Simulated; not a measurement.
Results of PBEsol (plane waves, PAW) for spinel CdAl₂O₄.

Settings: plane-wave cutoff 500 eV, 8×8×8 k mesh, Fermi–Dirac smearing 0.05 eV, scalar-relativistic PAW data made under PBE.

Computed at the level's own relaxed cell.

Problem. What does this level give for the equilibrium volume per atom, lattice constant a and band gap?

Solution. 
- equilibrium volume per atom = 10.51 Å³/atom
- lattice constant a = 8.380 Å
- band gap = 2.75 eV (on the SCF k mesh)

Spin–orbit coupling is not included.

It cost very roughly 60 core-seconds of CPU time.
